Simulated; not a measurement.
Structures of equal composition on the (111) surface of silicon (Si plane on top): (√3x√3)R30° Ge adatom at H3; (√3x√3)R30° Ge adatom at T4. The slabs share one bottom face, and each structure is named by its start. These are constructed structures in small cells; real faces may alloy, dewet or reconstruct in larger ones, and not all known structures of the face are among them. Slabs of about 13 Å with all that they carry, Fermi-Dirac smearing of 0.025 eV. Bottom of the slabs: F caps. Relaxed from the named starts with such symmetry as they have, on meshes of like density; energies extrapolated to zero smearing; no spin-orbit coupling, no U. Spin-polarised runs, if any, are marked in brackets, and their order is one that fits the cell; the others ran without spin. Where a second, spin-polarised start was run, the lower counts.

Calculation: PBE (plane waves to 420 eV, PAW).

### Question
Order them by energy per 1x1 cell (lowest first) at the level PBE.

### Answer
(√3x√3)R30° Ge adatom at T4 (0.000 eV [spin start, no net moment], no gap over 0.04 eV on the mesh), (√3x√3)R30° Ge adatom at H3 (0.201 eV [spin, 0.4 μB a cell], no gap over 0.04 eV on the mesh)
